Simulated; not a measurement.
A structure of cubic KMgF3 (0 0 1) on cubic KTaO3 (0 0 1) (film strained to the substrate, started from cuts of the bulks and a machine-learned relaxation; slabs K4O10Ta3 and K3Mg2F7, which can lie off the formulas) off equilibrium:

```
CELL_PARAMETERS angstrom
      4.02459     0.00000    -0.01980
      0.00000     4.02459     0.00813
      0.54557    -0.28402    25.81372
ATOMIC_POSITIONS crystal
  K  0.01026 0.04450 0.04722
  O  0.50485 0.53857 0.05354
  K  0.98071 0.03806 0.20748
  Ta 0.49591 0.54063 0.12599
  O  0.99297 0.53702 0.13195
  O  0.49199 0.03838 0.13193
  O  0.48104 0.53887 0.21173
  K  0.96594 0.04637 0.36963
  Ta 0.46744 0.53708 0.28854
  O  0.96877 0.53506 0.28856
  O  0.46488 0.03830 0.28854
  O  0.46728 0.54658 0.36535
  K  0.97225 0.06641 0.52989
  Ta 0.46724 0.55701 0.45114
  O  0.96473 0.55337 0.44519
  O  0.46270 0.05426 0.44514
  O  0.46310 0.56195 0.52352
  K  0.56648 0.60571 0.63212
  Mg 0.08729 0.11913 0.70943
  F  0.58781 0.12152 0.71030
  F  0.09018 0.61936 0.71041
  F  0.08349 0.10948 0.63184
  K  0.59415 0.62797 0.78851
  Mg 0.08292 0.12285 0.86760
  F  0.58331 0.12540 0.86666
  F  0.08643 0.62332 0.86670
  F  0.08781 0.12295 0.78852
  K  0.56365 0.60733 0.94467
  F  0.06987 0.11982 0.94515
```

Computed with PBE (plane waves to 420 eV, PAW). Spin–orbit coupling is left out; the runs are not spin-polarised. Its k-point mesh 6×6×1, Fermi–Dirac width 0.05 eV.

Question: What forces act on the atoms (eV/Å, in the order given), and what is the pressure?

Answer: 
| atom | Fx | Fy | Fz |
|---|---|---|---|
| K1 | 0.003 | 0.016 | -0.114 |
| O2 | 0.002 | 0.008 | 0.436 |
| K3 | 0.010 | 0.007 | 0.100 |
| Ta4 | -0.007 | 0.000 | -0.070 |
| O5 | 0.014 | 0.008 | -0.078 |
| O6 | 0.004 | 0.017 | -0.076 |
| O7 | 0.011 | 0.004 | -0.099 |
| K8 | 0.013 | 0.005 | -0.101 |
| Ta9 | 0.035 | 0.032 | 0.007 |
| O10 | 0.035 | 0.050 | -0.003 |
| O11 | 0.060 | 0.028 | -0.001 |
| O12 | 0.008 | 0.006 | 0.096 |
| K13 | 0.021 | 0.003 | 0.115 |
| Ta14 | 0.011 | -0.012 | 0.033 |
| O15 | 0.019 | 0.005 | 0.077 |
| O16 | 0.014 | 0.013 | 0.082 |
| O17 | 0.015 | 0.001 | -0.406 |
| K18 | 0.012 | -0.003 | 0.111 |
| Mg19 | -0.022 | -0.014 | 0.175 |
| F20 | -0.031 | -0.019 | -0.082 |
| F21 | -0.025 | -0.019 | -0.080 |
| F22 | -0.023 | -0.003 | -0.150 |
| K23 | -0.065 | -0.050 | 0.002 |
| Mg24 | -0.022 | -0.015 | -0.180 |
| F25 | -0.028 | -0.023 | 0.079 |
| F26 | -0.030 | -0.024 | 0.079 |
| F27 | -0.024 | -0.017 | 0.000 |
| K28 | 0.001 | 0.013 | -0.097 |
| F29 | -0.012 | -0.021 | 0.147 |

Pressure: 0.02 GPa.
